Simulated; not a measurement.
Take MgSnO₃ in the cubic perovskite structure (space group Pm-3m, No. 221; a = 3.987 Å; a hypothetical phase, not in the database extracts checked) as the base.

Now apply this change: every lattice vector is stretched by 0.41 %; the atoms relax in the strained cell.

Levels (PAW): PBEsol (420 eV, no SOC); PBEsol+SOC (420 eV, spin-orbit coupling included).

The geometry is relaxed with PBEsol.

| Property | Value |
|---|---|
| PBEsol lowest conduction level above the VBM at special points | Γ 0.90 eV; R 2.61 eV; X 4.27 eV; M 4.65 eV |
| PBEsol gap character | indirect, R → Γ |

With PBEsol+SOC at the same geometry, the lowest conduction level above the VBM at special points becomes Γ 0.90 eV; R 2.60 eV; X 4.27 eV; M 4.65 eV (PBEsol: Γ 0.90 eV; R 2.61 eV; X 4.27 eV; M 4.65 eV); the hole mass (degenerate bands, along [100]) comes out as 0.29, 0.38 mₑ (at R); the gap character remains indirect, R → Γ.

Single points use the geometry relaxed with PBEsol. Differences between runs with and without spin-orbit coupling are approximate. Effective masses come from finite differences of ±0.01 Å⁻¹. Whether these cells are dynamically stable was not tested. Many cubic perovskites are stable only at high temperature; tilts and polar distortions were not tested.
